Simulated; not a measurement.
Take ZnCu2SnS4 (space group I-4, No. 82) as the base.

```
CELL_PARAMETERS angstrom
     -2.68686     2.68686     5.37741
      2.68686    -2.68686     5.37741
      2.68686     2.68686    -5.37741
ATOMIC_POSITIONS crystal
  Cu 0.00000 0.00000 0.00000
  Cu 0.75000 0.25000 0.50000
  Zn 0.25000 0.75000 0.50000
  Sn 0.50000 0.50000 0.00000
  S  0.37036 0.89854 0.00905
  S  0.10146 0.11050 0.47182
  S  0.88950 0.36131 0.99095
  S  0.63869 0.62964 0.52818
```

Cartesian axes are those of the cell as printed.

Level of theory: PBEsol/PAW, without spin-orbit coupling.

Now apply this change: tensor shear ε_xz = +1.20 % (engineering shear γ = 0.0240), atoms relaxed at fixed cell.

Q: Predict the stress tensor and what it implies for the stiffness.

A: Stress of the strained cell less that of the base (GPa, compression positive):
```
   0.00    0.00   -1.06
   0.00    0.00    0.00
  -1.06    0.00    0.00
```

Then −Δσ/γ with γ = 2ε = 0.0240 gives relaxed-ion elastic constants: C55 ≈ 44 GPa.

No phonon test of stability was made. The final runs are not spin-polarised.
